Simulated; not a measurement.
A 95-atom cell of Y on the Zr site + Y on the Zr site + O vacancy in monoclinic ZrO2, charge 0, off equilibrium (a step of a relaxation). Level of theory: PBE, PAW (plane waves to 420 eV). 2×2×2 shifted k-points, no spin polarisation. The relaxation began from host sites, with small random moves.

```
95
Lattice="10.379 0.000 -0.006 0.000 10.484 0.000 -1.801 0.000 10.606" Properties=species:S:1:pos:R:3 pbc="T T T"
Y      1.244     0.239     1.038
Zr     0.768     2.380     3.751
Zr     3.524     2.853     1.524
Zr     3.043     5.016     4.182
O     -0.421     0.893     4.497
O      0.001     1.817     1.892
O      1.463     3.897     5.166
O      1.934     3.986     2.526
O      2.368     1.148     2.825
O      2.975     1.400     0.067
O      4.266     3.525     3.459
O      4.743     4.327     0.802
Zr     0.318     0.243     6.410
Zr    -0.065     2.405     9.069
Zr     2.605     2.851     6.838
Zr     2.149     5.017     9.494
O     -1.274     1.021     9.771
O     -0.865     1.728     7.131
O      0.567     3.909    10.488
O      1.033     3.970     7.828
O      1.485     1.269     8.048
O      1.920     1.356     5.446
O      3.369     3.538     8.746
O      3.818     4.346     6.074
Zr     1.234     5.471     1.113
Zr     0.684     7.519     3.832
Zr     3.664     7.982     1.428
Zr     3.124    10.363     4.330
O     -0.467     6.111     4.546
O      0.002     6.927     1.907
O      1.489     9.134     5.014
O      2.352     6.618     2.760
O      2.860     6.517     0.127
O      3.991     8.807     3.315
O      4.736     9.587     0.779
Zr     0.349     5.427     6.445
Zr    -0.103     7.630     9.048
Zr     2.600     8.080     6.827
Zr     2.163    10.275     9.478
O     -1.313     6.160     9.824
O     -0.864     6.916     7.129
O      0.622     9.058    10.524
O      1.021     9.203     7.777
O      1.490     6.506     8.079
O      1.898     6.562     5.443
O      3.341     8.737     8.752
O      3.832     9.585     6.153
Zr     6.440     0.228     1.105
Zr     6.007     2.400     3.755
Zr     8.696     2.849     1.542
Zr     8.191     4.988     4.204
O      4.817     0.928     4.558
O      5.213     1.706     1.875
O      6.625     3.898     5.178
O      7.092     3.961     2.528
O      7.573     1.273     2.783
O      7.955     1.410     0.151
O      9.436     3.545     3.486
O      9.894     4.357     0.795
Zr     5.584     0.243     6.460
Zr     5.073     2.408     9.055
Zr     7.784     2.852     6.851
Zr     7.353     5.023     9.478
O      3.888     0.883     9.771
O      4.282     1.708     7.145
O      5.749     3.930    10.459
O      6.189     3.998     7.821
O      6.619     1.356     8.014
O      7.156     1.349     5.420
O      8.571     3.567     8.729
O      8.987     4.333     6.102
Zr     6.496     5.428     1.082
Zr     5.982     7.650     3.783
Zr     8.652     8.097     1.541
Zr     8.223    10.259     4.189
O      4.729     6.206     4.480
O      5.298     6.971     1.821
O      6.610     9.145     5.162
O      7.061     9.210     2.567
O      7.531     6.507     2.819
O      8.038     6.569     0.127
O      9.453     8.761     3.475
O      9.879     9.471     0.857
Zr     5.525     5.482     6.423
Zr     5.080     7.650     9.075
Zr     7.803     8.084     6.862
Y      7.312    10.277     9.498
O      3.859     6.158     9.821
O      4.296     6.941     7.152
O      5.634     9.079    10.540
O      6.171     9.169     7.788
O      6.668     6.522     8.079
O      7.087     6.596     5.420
O      8.624     8.707     8.685
O      8.988     9.579     6.089
```

Which atoms (counted from 1) feel the largest forces, and how much energy is released by the end of this relaxation?


| atom | Fx | Fy | Fz | size (eV/Å) |
|---|---|---|---|---|
| Y1 | -0.02 | 0.25 | -0.20 | 0.32 |
| O17 | 0.04 | -0.10 | 0.17 | 0.21 |
| Zr38 | 0.01 | -0.15 | 0.11 | 0.19 |
| Zr73 | 0.11 | -0.12 | 0.08 | 0.18 |
| O9 | 0.06 | -0.16 | 0.05 | 0.17 |
| Zr27 | 0.05 | -0.15 | -0.05 | 0.17 |
| Zr2 | -0.05 | 0.14 | 0.03 | 0.15 |
| Zr49 | 0.04 | 0.13 | 0.00 | 0.14 |
| Zr60 | 0.05 | 0.07 | 0.10 | 0.13 |
| Zr28 | 0.04 | 0.09 | 0.08 | 0.13 |
| Zr72 | 0.00 | -0.09 | -0.10 | 0.13 |
| Zr37 | -0.03 | -0.11 | -0.05 | 0.12 |
| Zr26 | -0.04 | -0.11 | 0.01 | 0.12 |
| Zr85 | 0.02 | -0.11 | 0.02 | 0.12 |
| Zr50 | 0.03 | 0.11 | -0.03 | 0.12 |
| Zr36 | -0.06 | -0.02 | 0.09 | 0.11 |
| Zr62 | -0.01 | 0.08 | 0.06 | 0.11 |
| O6 | 0.07 | -0.07 | -0.01 | 0.11 |
| Zr3 | 0.01 | 0.05 | -0.09 | 0.10 |
| Zr74 | -0.02 | -0.05 | -0.09 | 0.10 |
| Zr14 | -0.02 | 0.08 | -0.05 | 0.10 |
| Zr25 | -0.02 | -0.03 | -0.09 | 0.10 |
| Zr61 | 0.01 | 0.10 | 0.01 | 0.10 |
| Zr86 | -0.01 | -0.09 | 0.03 | 0.10 |
| O47 | -0.03 | 0.03 | -0.09 | 0.10 |
| O89 | -0.08 | 0.05 | 0.00 | 0.09 |
| Zr13 | -0.04 | 0.05 | 0.07 | 0.09 |
| O77 | -0.05 | 0.07 | 0.03 | 0.09 |
| O34 | -0.08 | 0.04 | 0.00 | 0.09 |
| O94 | -0.06 | 0.05 | 0.02 | 0.08 |
| Zr48 | 0.06 | 0.02 | -0.05 | 0.08 |
| O46 | -0.06 | 0.05 | -0.02 | 0.08 |
| O81 | 0.02 | 0.06 | 0.04 | 0.08 |
| Zr15 | 0.01 | 0.07 | 0.02 | 0.07 |
| Zr84 | 0.02 | -0.03 | 0.07 | 0.07 |
| Zr4 | 0.02 | -0.03 | 0.06 | 0.07 |
| O90 | -0.01 | 0.04 | 0.06 | 0.07 |
| O69 | -0.02 | -0.05 | -0.03 | 0.07 |
| O18 | 0.04 | -0.05 | -0.02 | 0.06 |
| O40 | 0.05 | 0.01 | 0.04 | 0.06 |
| O91 | -0.03 | 0.04 | -0.04 | 0.06 |
| Zr63 | -0.01 | -0.03 | -0.05 | 0.06 |
| O93 | 0.00 | 0.05 | -0.02 | 0.06 |
| O65 | 0.03 | -0.05 | -0.01 | 0.06 |
| O68 | 0.00 | -0.03 | -0.05 | 0.06 |
| O33 | 0.00 | 0.05 | 0.02 | 0.06 |
| Y87 | -0.01 | -0.02 | -0.05 | 0.06 |
| O31 | 0.02 | 0.05 | -0.02 | 0.06 |
| O52 | -0.04 | -0.03 | -0.01 | 0.06 |
| O24 | -0.05 | 0.00 | -0.03 | 0.05 |
| O10 | 0.00 | 0.01 | 0.05 | 0.05 |
| O45 | 0.01 | 0.03 | -0.04 | 0.05 |
| O30 | 0.02 | 0.03 | 0.04 | 0.05 |
| Zr16 | 0.05 | -0.01 | -0.01 | 0.05 |
| Zr51 | -0.01 | -0.04 | 0.03 | 0.05 |
| O35 | -0.03 | -0.04 | 0.00 | 0.05 |
| O12 | -0.01 | -0.04 | 0.03 | 0.05 |
| O76 | -0.02 | 0.03 | -0.04 | 0.05 |
| O44 | 0.02 | 0.03 | -0.02 | 0.05 |
| O23 | 0.00 | -0.03 | -0.04 | 0.05 |
| O8 | 0.02 | -0.04 | 0.03 | 0.05 |
| O57 | -0.02 | 0.00 | 0.04 | 0.05 |
| O66 | -0.01 | -0.03 | 0.04 | 0.05 |
| O54 | 0.00 | -0.02 | -0.04 | 0.05 |
| O7 | 0.00 | -0.04 | -0.02 | 0.05 |
| O21 | 0.01 | -0.04 | 0.02 | 0.05 |
| O32 | -0.01 | 0.04 | -0.01 | 0.05 |
| O95 | 0.00 | 0.01 | -0.04 | 0.04 |
| O29 | 0.02 | 0.03 | -0.03 | 0.04 |
| O59 | 0.03 | 0.02 | 0.03 | 0.04 |
| O80 | -0.02 | 0.04 | 0.00 | 0.04 |
| O55 | -0.01 | -0.04 | 0.02 | 0.04 |
| O92 | -0.02 | 0.04 | -0.02 | 0.04 |
| O22 | -0.01 | -0.03 | -0.03 | 0.04 |
| O70 | 0.01 | -0.02 | -0.03 | 0.04 |
| O71 | 0.00 | 0.03 | -0.03 | 0.04 |
| O19 | -0.03 | -0.02 | 0.02 | 0.04 |
| O88 | 0.03 | 0.01 | 0.01 | 0.04 |
| Zr39 | 0.01 | 0.03 | -0.02 | 0.04 |
| O64 | -0.01 | -0.03 | 0.01 | 0.04 |
| Zr75 | 0.02 | 0.02 | 0.02 | 0.03 |
| O42 | 0.00 | 0.00 | 0.03 | 0.03 |
| O20 | -0.02 | -0.02 | -0.02 | 0.03 |
| O41 | 0.00 | 0.01 | 0.03 | 0.03 |
| O11 | 0.02 | -0.02 | 0.01 | 0.03 |
| O56 | 0.00 | -0.03 | 0.00 | 0.03 |
| O43 | 0.01 | 0.02 | -0.01 | 0.03 |
| O5 | -0.02 | 0.00 | -0.01 | 0.03 |
| O83 | 0.01 | -0.02 | 0.01 | 0.02 |
| O53 | 0.01 | -0.02 | 0.00 | 0.02 |
| O79 | 0.01 | 0.02 | -0.01 | 0.02 |
| O58 | 0.00 | -0.02 | 0.01 | 0.02 |
| O82 | 0.02 | 0.00 | -0.01 | 0.02 |
| O67 | -0.01 | -0.01 | -0.01 | 0.02 |
| O78 | 0.00 | 0.00 | -0.01 | 0.01 |
Relaxation lowers the energy by 0.015 eV.
